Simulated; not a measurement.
Cell of Ni-slab on ZrB2(0001), Zr-ended-slab (a run towards one local minimum of the spacing) (the planes next to the gap being Zr below and Ni above; layers strained to one cell; started ferromagnetic), atoms relaxed in a fixed cell:

```yaml
crystal:
  lattice:
    - [6.27207, 0.00000, 0.00000]
    - [-3.13604, 5.43177, 0.00000]
    - [0.00000, 0.00000, 33.66900]
  atoms:
    - { symbol: Zr, position: [0.00000, 0.00000, 0.27248] }
    - { symbol: Zr, position: [0.99998, 0.49995, 0.27246] }
    - { symbol: Zr, position: [0.49997, 0.00002, 0.27246] }
    - { symbol: Zr, position: [0.50005, 0.50003, 0.27246] }
    - { symbol: Zr, position: [0.00000, 0.00000, 0.37526] }
    - { symbol: Zr, position: [0.00013, 0.50017, 0.37523] }
    - { symbol: Zr, position: [0.50003, 0.99987, 0.37523] }
    - { symbol: Zr, position: [0.49983, 0.49997, 0.37523] }
    - { symbol: Zr, position: [0.00000, 0.00000, 0.47832] }
    - { symbol: Zr, position: [0.99732, 0.49795, 0.47911] }
    - { symbol: Zr, position: [0.50063, 0.00268, 0.47911] }
    - { symbol: Zr, position: [0.50205, 0.49937, 0.47911] }
    - { symbol: B, position: [0.16664, 0.33333, 0.32281] }
    - { symbol: B, position: [0.16669, 0.83336, 0.32281] }
    - { symbol: B, position: [0.66667, 0.33333, 0.32283] }
    - { symbol: B, position: [0.66667, 0.83331, 0.32281] }
    - { symbol: B, position: [0.33334, 0.16668, 0.32281] }
    - { symbol: B, position: [0.33333, 0.66667, 0.32281] }
    - { symbol: B, position: [0.83332, 0.16666, 0.32281] }
    - { symbol: B, position: [0.83334, 0.66666, 0.32281] }
    - { symbol: B, position: [0.16700, 0.33385, 0.42779] }
    - { symbol: B, position: [0.16685, 0.83300, 0.42779] }
    - { symbol: B, position: [0.66667, 0.33333, 0.42765] }
    - { symbol: B, position: [0.66615, 0.83315, 0.42779] }
    - { symbol: B, position: [0.33383, 0.16689, 0.42770] }
    - { symbol: B, position: [0.33333, 0.66667, 0.42794] }
    - { symbol: B, position: [0.83311, 0.16694, 0.42770] }
    - { symbol: B, position: [0.83306, 0.66617, 0.42770] }
    - { symbol: Ni, position: [0.24258, 0.04976, 0.54512], spin: 0.7 }
    - { symbol: Ni, position: [0.37445, 0.47367, 0.55054], spin: 0.7 }
    - { symbol: Ni, position: [0.52633, 0.90078, 0.55054], spin: 0.7 }
    - { symbol: Ni, position: [0.66667, 0.33333, 0.54418], spin: 0.7 }
    - { symbol: Ni, position: [0.80718, 0.75742, 0.54512], spin: 0.7 }
    - { symbol: Ni, position: [0.95024, 0.19282, 0.54512], spin: 0.7 }
    - { symbol: Ni, position: [0.09922, 0.62555, 0.55054], spin: 0.7 }
    - { symbol: Ni, position: [0.42884, 0.28455, 0.60904], spin: 0.7 }
    - { symbol: Ni, position: [0.57219, 0.71255, 0.61041], spin: 0.7 }
    - { symbol: Ni, position: [0.71545, 0.14429, 0.60904], spin: 0.7 }
    - { symbol: Ni, position: [0.85571, 0.57116, 0.60904], spin: 0.7 }
    - { symbol: Ni, position: [0.00000, 0.00000, 0.60768], spin: 0.7 }
    - { symbol: Ni, position: [0.14037, 0.42781, 0.61041], spin: 0.7 }
    - { symbol: Ni, position: [0.28745, 0.85963, 0.61041], spin: 0.7 }
    - { symbol: Ni, position: [0.47619, 0.09524, 0.67062], spin: 0.7 }
    - { symbol: Ni, position: [0.61905, 0.52381, 0.67062], spin: 0.7 }
    - { symbol: Ni, position: [0.76190, 0.95238, 0.67009], spin: 0.7 }
    - { symbol: Ni, position: [0.90476, 0.38095, 0.67062], spin: 0.7 }
    - { symbol: Ni, position: [0.04762, 0.80952, 0.67009], spin: 0.7 }
    - { symbol: Ni, position: [0.19048, 0.23810, 0.67009], spin: 0.7 }
    - { symbol: Ni, position: [0.33333, 0.66667, 0.67106], spin: 0.7 }
    - { symbol: Ni, position: [0.23810, 0.04762, 0.73115], spin: 0.7 }
    - { symbol: Ni, position: [0.38095, 0.47619, 0.73148], spin: 0.7 }
    - { symbol: Ni, position: [0.52381, 0.90476, 0.73148], spin: 0.7 }
    - { symbol: Ni, position: [0.66667, 0.33333, 0.73141], spin: 0.7 }
    - { symbol: Ni, position: [0.80952, 0.76190, 0.73115], spin: 0.7 }
    - { symbol: Ni, position: [0.95238, 0.19048, 0.73115], spin: 0.7 }
    - { symbol: Ni, position: [0.09524, 0.61905, 0.73148], spin: 0.7 }
```

These are PBE+D3(BJ) (plane waves to 420 eV, PAW) values and carry that method's errors. Spin–orbit coupling is left out. Its k-point mesh 6×6×1, Fermi–Dirac width 0.05 eV. A dipole correction is on.

Give the plane-averaged electrostatic potential energy of an electron along the normal (the smooth PAW potential), about its mean over the cell, from 5 Å under the lowest atom to 5 Å over the highest.

(z (Å), V (eV)): (4.209, 8.13); (4.489, 8.13); (4.770, 8.13); (5.050, 8.12); (5.331, 8.12); (5.611, 8.10); (5.892, 8.07); (6.173, 8.02); (6.453, 7.92); (6.734, 7.75); (7.014, 7.43); (7.295, 6.89); (7.576, 5.96); (7.856, 4.45); (8.137, 1.94); (8.558, -5.70); (8.838, -12.09); (9.119, -15.32); (9.399, -13.65); (9.680, -8.09); (9.960, -2.55); (10.241, -1.92); (10.522, -7.67); (10.802, -12.36); (11.083, -10.43); (11.363, -3.79); (11.644, -0.53); (11.924, -3.47); (12.205, -9.74); (12.486, -14.46); (12.766, -14.61); (13.047, -10.09); (13.327, -3.75); (13.608, -0.47); (13.888, -3.26); (14.169, -9.94); (14.450, -12.32); (14.730, -7.94); (15.011, -1.83); (15.291, -1.73); (15.572, -6.94); (15.852, -12.94); (16.133, -15.40); (16.414, -12.81); (16.694, -6.46); (17.115, 1.84); (17.396, 3.17); (17.676, -0.35); (17.957, -9.21); (18.237, -17.28); (18.518, -18.71); (18.799, -12.60); (19.079, -3.17); (19.360, 2.59); (19.640, 2.21); (19.921, -4.90); (20.201, -14.59); (20.482, -19.59); (20.763, -16.57); (21.043, -7.53); (21.324, 0.97); (21.604, 2.88); (21.885, -1.96); (22.165, -11.75); (22.446, -18.90); (22.727, -18.54); (23.007, -10.90); (23.288, -1.23); (23.568, 3.00); (23.849, 0.47); (24.129, -8.51); (24.410, -17.22); (24.691, -19.37); (24.971, -13.48); (25.252, -3.42); (25.673, 5.52); (25.953, 7.25); (26.234, 8.07); (26.514, 8.46); (26.795, 8.65); (27.075, 8.74); (27.356, 8.78); (27.637, 8.80); (27.917, 8.81); (28.198, 8.81); (28.478, 8.82); (28.759, 8.82); (29.040, 8.82); (29.320, 8.82); (29.601, 8.82)
